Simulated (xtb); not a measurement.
xtb 6.7.1, GFN2-xTB: Mn(acac)(k2OAc)2 (CC1=CC(C)=[O]->[Mn]23([O]1)([O]C(C)=[O]->2)[O]C(C)=[O]->3), charge 0, multiplicity 5, 29 atoms. The geometry is a generated start, not checked to be a minimum at this level.

- run flags = --grad
- method = GFN2-xTB
- --acc = 1 (default)
- --etemp (K) = 300 (default)
- basis functions = 83
- valence electrons = 92

```xyz
29

Mn     0.0881     0.3394     0.5353
C      1.7563     0.4143    -3.2940
C      1.0491    -0.1882    -2.1104
C      0.6457    -1.5249    -2.1342
C      0.0456    -2.1425    -1.0227
C     -0.4058    -3.5739    -1.1306
O     -0.1464    -1.5599     0.0815
O      0.8535     0.5756    -1.1107
H      1.8580    -0.2996    -4.1038
H      1.2024     1.2867    -3.6365
H      2.7409     0.7565    -2.9807
H      0.8034    -2.1025    -3.0296
H     -1.4838    -3.5803    -1.2852
H      0.0748    -4.0857    -1.9565
H     -0.2054    -4.0909    -0.1960
C     -2.5343     3.4512     0.1552
C     -1.6510     2.2288     0.2145
O     -0.4586     2.3510     0.6320
O     -2.0695     1.1164    -0.1608
H     -3.5615     3.1674     0.3628
H     -2.1859     4.1961     0.8641
H     -2.4844     3.8653    -0.8502
C      0.9453    -0.1746     4.3994
C      0.7907     0.0080     2.9119
O      1.7777     0.1108     2.1583
O     -0.3797     0.0603     2.4154
H      0.1691    -0.8354     4.7729
H      1.9336    -0.5658     4.6214
H      0.8323     0.7964     4.8771
```

Charge 0 and multiplicity 5 are set for this test and not shown to be the ground state. GFN-xTB has no spin term: --uhf 4 sets the occupations alone.

One run each on 1 thread. Values of broydamp tried: 0.02, 0.05, 0.1, 0.2, 0.4 (default), 0.6, 0.8, 1.

**Question.** Which value of broydamp needs the fewest SCC iterations, and what happens away from it?

**Answer.** Fewest SCC iterations, within one of each other: 0.2 with 15, 0.4 (default) with 14. The count rises to 24 at 0.02. All converge to one solution.

```json
[
 {"broydamp": "0.02", "SCC iterations": "24", "end": "same solution"},
 {"broydamp": "0.05", "SCC iterations": "22", "end": "same solution"},
 {"broydamp": "0.1", "SCC iterations": "18", "end": "same solution"},
 {"broydamp": "0.2", "SCC iterations": "15", "end": "same solution"},
 {"broydamp": "0.4 (default)", "SCC iterations": "14", "end": "same solution"},
 {"broydamp": "0.6", "SCC iterations": "16", "end": "same solution"},
 {"broydamp": "0.8", "SCC iterations": "18", "end": "same solution"},
 {"broydamp": "1", "SCC iterations": "18", "end": "same solution"}
]
```
